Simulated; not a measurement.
The reference is TiB₂ (space group P6/mmm, No. 191).

```yaml
crystal:
  lattice:
    - [3.03199, 0.00000, 0.00000]
    - [-1.51599, 2.62578, 0.00000]
    - [0.00000, 0.00000, 3.22435]
  atoms:
    - { symbol: Ti, position: [0.00000, 0.00000, 0.00000] }
    - { symbol: B, position: [0.33333, 0.66667, 0.50000] }
    - { symbol: B, position: [0.66667, 0.33333, 0.50000] }
```

Cartesian axes are those of the cell as printed.

All numbers come from PBE (PAW, spin-orbit coupling left out).

Base values:

```
Item                            Result
-----------------------------  -------
Pressure                       0.0 GPa
Shortest interatomic distance  1.751 Å
```

One thing is altered: strain tensor (xx, yy, zz, yz, xz, xy) = (+1.27, −1.45, −0.75, −0.72, −0.22, −1.30) %; the atoms relax in the strained cell.

Problem. What happens to the pressure, shortest interatomic distance and energy relative to the base?

Solution. The pressure (mean of the normal stresses, compression positive) goes from zero to 2.6 GPa; the shortest interatomic distance shrinks by 0.020 Å, from 1.751 Å to 1.731 Å; the energy increases by 14 meV/atom.

Without a gap, meshes like the base's 18×18×14 leave anisotropic stresses uncertain by several tenths of a GPa, and small strain energies with them. Whether these cells are dynamically stable was not tested. All final runs are without spin polarisation.
